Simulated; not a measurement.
Input:

```
Ge
1.0
    0.13454     2.94833     2.94833
    2.94833     0.13454     2.94833
    2.94833     2.94833     0.13454
Ge
2
Direct
  0.00269   0.00269   0.00269
  0.24731   0.24731   0.24731
```

Level of theory: r2SCAN with spin-orbit coupling, rigid bands (plane waves, PAW). Condition of this run: uniaxial stress along [111] of -7 GPa (compression positive) (the target of the relaxation). Geometry: cell and atoms relaxed with PBEsol, then loaded as said.

Is this a good metal at this level?

No. No gap is resolved, and few carriers conduct, as in a semimetal or a zero-gap semiconductor. N(E_F) = 0.070 states/eV a cell at 300 K and the Drude plasma energy along each cubic axis is 0.94 eV, against 9 to 13 eV for Cu, Ag and Al at such levels.
